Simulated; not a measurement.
Start of a relaxation of TiAl (0 0 1) on hexagonal La2O3 (0 0 1), one O vacancy in the substrate at each interface (film strained to the substrate, started from cuts of the bulks and a machine-learned relaxation), prepared with a machine-learned potential:

```yaml
crystal:
  lattice:
    - [3.94066, 0.00000, -0.02712]
    - [1.97033, 10.23813, 0.01148]
    - [0.30496, 2.61641, 24.22160]
  atoms:
    - { symbol: La, position: [0.44277, 0.06919, 0.24270] }
    - { symbol: La, position: [0.78198, 0.38734, 0.23187] }
    - { symbol: La, position: [0.12860, 0.70903, 0.23815] }
    - { symbol: La, position: [0.91893, 0.21401, 0.10945] }
    - { symbol: La, position: [0.20414, 0.55052, 0.11451] }
    - { symbol: La, position: [0.53585, 0.88939, 0.11850] }
    - { symbol: O, position: [0.00944, 0.02252, 0.17141] }
    - { symbol: O, position: [0.34198, 0.28058, 0.17973] }
    - { symbol: O, position: [0.67517, 0.60853, 0.19226] }
    - { symbol: O, position: [0.47154, 0.11541, 0.06911] }
    - { symbol: O, position: [0.76082, 0.43650, 0.10833] }
    - { symbol: O, position: [0.09198, 0.77128, 0.13088] }
    - { symbol: O, position: [0.05187, 0.62533, 0.02270] }
    - { symbol: O, position: [0.44807, 0.84358, 0.02686] }
    - { symbol: La, position: [0.52247, 0.96626, 0.50319] }
    - { symbol: La, position: [0.84842, 0.29914, 0.49513] }
    - { symbol: La, position: [0.16776, 0.64739, 0.49805] }
    - { symbol: La, position: [0.91806, 0.12139, 0.37670] }
    - { symbol: La, position: [0.25358, 0.46862, 0.37558] }
    - { symbol: La, position: [0.58331, 0.80021, 0.36739] }
    - { symbol: O, position: [0.04680, 0.89202, 0.44621] }
    - { symbol: O, position: [0.42262, 0.16050, 0.44849] }
    - { symbol: O, position: [0.67178, 0.64119, 0.44500] }
    - { symbol: O, position: [0.46894, 0.02422, 0.34600] }
    - { symbol: O, position: [0.81349, 0.35101, 0.38473] }
    - { symbol: O, position: [0.13737, 0.69563, 0.34289] }
    - { symbol: O, position: [0.89591, 0.17024, 0.27747] }
    - { symbol: O, position: [0.24337, 0.46924, 0.27478] }
    - { symbol: O, position: [0.56721, 0.83569, 0.25822] }
    - { symbol: O, position: [0.68947, 0.33372, 0.58606] }
    - { symbol: O, position: [0.08121, 0.54005, 0.58597] }
    - { symbol: O, position: [0.97589, 0.06944, 0.54339] }
    - { symbol: O, position: [0.27852, 0.42793, 0.47701] }
    - { symbol: O, position: [0.47879, 0.75584, 0.56972] }
    - { symbol: Ti, position: [0.48459, 0.22103, 0.63882] }
    - { symbol: Ti, position: [0.88546, 0.42823, 0.63899] }
    - { symbol: Ti, position: [0.29404, 0.64067, 0.63352] }
    - { symbol: Ti, position: [0.66623, 0.82931, 0.63241] }
    - { symbol: Ti, position: [0.06101, 0.03208, 0.62406] }
    - { symbol: Al, position: [0.58946, 0.00305, 0.71858] }
    - { symbol: Al, position: [0.99123, 0.20047, 0.72099] }
    - { symbol: Al, position: [0.39333, 0.41062, 0.72137] }
    - { symbol: Al, position: [0.79734, 0.61265, 0.72123] }
    - { symbol: Al, position: [0.18858, 0.81318, 0.71931] }
    - { symbol: Ti, position: [0.50261, 0.18194, 0.80069] }
    - { symbol: Ti, position: [0.90447, 0.38497, 0.80339] }
    - { symbol: Ti, position: [0.30272, 0.59128, 0.80448] }
    - { symbol: Ti, position: [0.70121, 0.79099, 0.80485] }
    - { symbol: Ti, position: [0.10113, 0.98449, 0.80605] }
    - { symbol: Al, position: [0.60826, 0.97062, 0.88981] }
    - { symbol: Al, position: [0.00980, 0.16311, 0.88761] }
    - { symbol: Al, position: [0.41312, 0.35773, 0.88359] }
    - { symbol: Al, position: [0.81155, 0.56773, 0.88547] }
    - { symbol: Al, position: [0.21336, 0.76717, 0.88954] }
    - { symbol: Ti, position: [0.50540, 0.15336, 0.98691] }
    - { symbol: Ti, position: [0.91549, 0.33953, 0.96395] }
    - { symbol: Ti, position: [0.32232, 0.52793, 0.96899] }
    - { symbol: Ti, position: [0.72955, 0.74392, 0.97463] }
    - { symbol: Ti, position: [0.12408, 0.95569, 0.97464] }
```

Level of theory: PBE (plane waves to 420 eV, PAW). Scalar-relativistic, without spin–orbit coupling; the runs are not spin-polarised. Its k-point mesh 7×3×1, Fermi–Dirac width 0.05 eV.

Held fixed: cell quantities a, b, gamma; free forces relaxed under 0.04 eV/Å.

Task: What does it relax into, and how much energy is released?

Result: The energy falls by 0.779 eV, and the end has space group P1.

```yaml
crystal:
  lattice:
    - [3.94019, 0.00016, -0.06678]
    - [1.97045, 10.23809, 0.02208]
    - [0.06126, 2.68838, 24.22431]
  atoms:
    - { symbol: La, position: [0.48057, 0.06803, 0.24352] }
    - { symbol: La, position: [0.81694, 0.38421, 0.22989] }
    - { symbol: La, position: [0.16477, 0.70388, 0.23958] }
    - { symbol: La, position: [0.93956, 0.21311, 0.10796] }
    - { symbol: La, position: [0.22378, 0.54898, 0.11434] }
    - { symbol: La, position: [0.54108, 0.88871, 0.11765] }
    - { symbol: O, position: [0.05990, 0.02097, 0.16960] }
    - { symbol: O, position: [0.37400, 0.27555, 0.18016] }
    - { symbol: O, position: [0.70136, 0.60776, 0.19425] }
    - { symbol: O, position: [0.49328, 0.11148, 0.06532] }
    - { symbol: O, position: [0.78266, 0.43351, 0.11289] }
    - { symbol: O, position: [0.10069, 0.77009, 0.13157] }
    - { symbol: O, position: [0.05398, 0.61751, 0.02059] }
    - { symbol: O, position: [0.42381, 0.84357, 0.02391] }
    - { symbol: La, position: [0.55128, 0.96389, 0.50546] }
    - { symbol: La, position: [0.87964, 0.29586, 0.49511] }
    - { symbol: La, position: [0.22996, 0.64331, 0.49810] }
    - { symbol: La, position: [0.97174, 0.11395, 0.37803] }
    - { symbol: La, position: [0.29090, 0.46121, 0.37405] }
    - { symbol: La, position: [0.63559, 0.79683, 0.36696] }
    - { symbol: O, position: [0.08869, 0.89336, 0.44725] }
    - { symbol: O, position: [0.45662, 0.15611, 0.45183] }
    - { symbol: O, position: [0.72297, 0.64556, 0.44812] }
    - { symbol: O, position: [0.51530, 0.02151, 0.34652] }
    - { symbol: O, position: [0.85024, 0.34458, 0.38665] }
    - { symbol: O, position: [0.18737, 0.68928, 0.34345] }
    - { symbol: O, position: [0.93901, 0.16716, 0.27881] }
    - { symbol: O, position: [0.28120, 0.46590, 0.27504] }
    - { symbol: O, position: [0.60886, 0.83212, 0.26184] }
    - { symbol: O, position: [0.61943, 0.33504, 0.58388] }
    - { symbol: O, position: [0.01986, 0.55400, 0.58343] }
    - { symbol: O, position: [0.00730, 0.06725, 0.54735] }
    - { symbol: O, position: [0.31853, 0.42563, 0.47413] }
    - { symbol: O, position: [0.42586, 0.76620, 0.57876] }
    - { symbol: Ti, position: [0.44645, 0.23109, 0.64079] }
    - { symbol: Ti, position: [0.82766, 0.43605, 0.63282] }
    - { symbol: Ti, position: [0.23015, 0.64124, 0.63663] }
    - { symbol: Ti, position: [0.61663, 0.83314, 0.64070] }
    - { symbol: Ti, position: [0.02701, 0.03639, 0.62519] }
    - { symbol: Al, position: [0.54984, 0.01086, 0.71939] }
    - { symbol: Al, position: [0.94972, 0.20883, 0.71913] }
    - { symbol: Al, position: [0.34705, 0.41367, 0.71925] }
    - { symbol: Al, position: [0.75309, 0.60990, 0.72031] }
    - { symbol: Al, position: [0.14643, 0.81739, 0.72033] }
    - { symbol: Ti, position: [0.46560, 0.18810, 0.79847] }
    - { symbol: Ti, position: [0.87002, 0.38475, 0.80489] }
    - { symbol: Ti, position: [0.27119, 0.58931, 0.80363] }
    - { symbol: Ti, position: [0.66772, 0.79260, 0.80117] }
    - { symbol: Ti, position: [0.06519, 0.99105, 0.80752] }
    - { symbol: Al, position: [0.58485, 0.96961, 0.88799] }
    - { symbol: Al, position: [0.98530, 0.16523, 0.88775] }
    - { symbol: Al, position: [0.39070, 0.35753, 0.88513] }
    - { symbol: Al, position: [0.78776, 0.57019, 0.88441] }
    - { symbol: Al, position: [0.18820, 0.76840, 0.88693] }
    - { symbol: Ti, position: [0.48694, 0.15160, 0.98731] }
    - { symbol: Ti, position: [0.90186, 0.34422, 0.96182] }
    - { symbol: Ti, position: [0.29908, 0.53951, 0.96324] }
    - { symbol: Ti, position: [0.71091, 0.74122, 0.97359] }
    - { symbol: Ti, position: [0.11834, 0.94671, 0.96791] }
```
